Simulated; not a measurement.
Abridged output:

```
Relaxation: its limit of steps is 60 (relax.max_steps)
Pseudopotential: Si, paw, valence charge 4
Crystal: 8 atoms, lattice volume = 141.592 Å³
Basis set: ecut = 420 eV, 2779 PW (Γ), exchange–correlation on 80×80×80 points (8 copies of the dense FFT grid, shifted against one another)
Bands: 24, of which v1, the nominal top of the filled ones, is band 16 counted from 1 (15 counted from 0)
Symmetry: 24 space group operations
k-points: 61 of 1000
Functional: x = pbesol(κ = 0.804, μ = 0.12345679012345678), c = pbesol(β = 0.046)
SCF iter   1: F=—  HF=-4970.982603 eV  |F-HF|=—  |Δ(HF+E_count)|=         —  Δρ=2.60e-3  dr2=9.47e-3  ethr=1.77e-3  ⟨swp⟩=7.3  Hψ=8685  notcnv=0  defer=7
SCF iter   2: F=—  HF=-4970.982345 eV  |F-HF|=—  |Δ(HF+E_count)|=   2.58e-4  Δρ=1.61e-3  dr2=3.97e-3  ethr=2.96e-5  ⟨swp⟩=2.1  Hψ=2524  notcnv=0  defer=26
SCF 1 converged in 6 iterations: F = -4970.981536 eV  dr2 = 1.41e-8
relax step   1: F+E_penalty+E_count = -4970.98153621 eV  Δ(F+E_penalty+E_count) = +0.000e0 eV  max|allowed force component| = 3.138e-3 eV/Å  Δτ_max = 0.0000 Å  P = +1.510 GPa  Ω = 141.592 Å³  (6 SCF iters, dr2 threshold 1.00e-7 eV, accepted)
[... steps on the carried basis left out ...]
relax step   5: F+E_penalty+E_count = -4970.95217483 eV  Δ(F+E_penalty+E_count) = +3.630e-4 eV  max|allowed force component| = 1.060e-4 eV/Å  Δτ_max = 0.0000 Å  P = +2.996 GPa  Ω = 139.488 Å³  stress off target by 4.05e-3 GPa  SCF on the basis re-selected at this cell (its energy is not comparable with the rows above)  (5 SCF iters)
SCF converged after 5 iterations
Free energy (F): -4970.952175 eV
Internal energy: -4970.943362 eV  (E = F + TS)
E sigma→0 (E₀):  -4970.947769 eV
Entropy (-TS):   -0.008812 eV (-1.102 meV/atom)
Fermi energy:    7.989464 eV
--- Forces (eV/Å), atoms counted from 1 ---
  atom   1  Si     0.00010604     0.00010604     0.00010604
  atom   2  Si    -0.00010604    -0.00010604     0.00010604
  atom   3  Si     0.00010604    -0.00010604    -0.00010604
  atom   4  Si    -0.00010604     0.00010604    -0.00010604
  atom   5  Si    -0.00010604    -0.00010604    -0.00010604
  atom   6  Si     0.00010604     0.00010604    -0.00010604
  atom   7  Si    -0.00010604     0.00010604     0.00010604
  atom   8  Si     0.00010604    -0.00010604     0.00010604
--- Stress (GPa, compression-positive) ---
        2.995953       0.000000      -0.000000
        0.000000       2.995953       0.000000
        0.000000       0.000000       2.995953
  P = ⅓ Tr σ = 2.9960 GPa (29.960 kbar)
--- Relaxed structure (4 steps of the walk, 4 accepted, 1 SCFs on fresh bases) ---
  cell:  # Å, volume = 139.4878 Å³
    - [-3.2670724640468682, 3.2670724640468682, 3.2670724640468682]
    - [3.2670724640468682, -3.2670724640468682, 3.2670724640468682]
    - [3.2670724640468682, 3.2670724640468682, -3.2670724640468682]
  atoms:
    - { symbol: Si, position: [0.20626622944547401, 0.20626622944547401, 0.20626622944547401] }
    - { symbol: Si, position: [0.49999999999999994, 0.0, 0.29373377055452593] }
    - { symbol: Si, position: [0.29373377055452593, 0.49999999999999994, 0.0] }
    - { symbol: Si, position: [0.0, 0.29373377055452593, 0.49999999999999994] }
    - { symbol: Si, position: [0.793733770554526, 0.793733770554526, 0.793733770554526] }
    - { symbol: Si, position: [0.5, 0.0, 0.706266229445474] }
    - { symbol: Si, position: [0.706266229445474, 0.5, 0.0] }
    - { symbol: Si, position: [0.0, 0.706266229445474, 0.5] }
```

Q: What was computed, and what are the main results?

A: Si, 8 atoms in the cell, with DFT with PBEsol, PAW potentials and a 420 eV plane-wave cutoff, no spin-orbit coupling, from a series relaxed to a target (pressure 3 GPa). The last SCF converged to F = -4970.952175 eV, or -621.3690 eV per atom, at a pressure of 3.00 GPa. The total energy compares only with runs of the same code, potentials and settings.

Load acts through the strain it causes; cell and atoms are relaxed under it. No phonon test of stability was made. The cell was made from Si (space group Ia-3, No. 206) by this change: pressure 3 GPa. This is not the structure that Si has at room temperature and ambient pressure.

Keys are those of the program.
